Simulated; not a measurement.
**A computed series for K3Sb: pressure series**

The parent structure is K3Sb (space group P6_3/mmc, No. 194; a = 6.0148 Å, c = 10.6768 Å).

Cell and atoms are relaxed at each pressure.

Level of theory: PBEsol/PAW, without spin-orbit coupling.

Candidates:
(a) pressure 0.7 GPa
(b) pressure 5 GPa
(c) pressure 7.5 GPa
(d) pressure 10 GPa
(e) pressure 1.5 GPa

For the base:

The band gap is 0.43 eV.

Q: Order them by band gap, highest first.

A: (d) pressure 10 GPa (0.86 eV), (c) pressure 7.5 GPa (0.82 eV), (b) pressure 5 GPa (0.74 eV), (e) pressure 1.5 GPa (0.56 eV), (a) pressure 0.7 GPa (0.50 eV)

Spin-orbit coupling, missing from the scalar runs, can matter with Sb. Load acts through the strain it causes; cell and atoms are relaxed under it. No phonon test of stability was made. No other phases were tried under pressure.
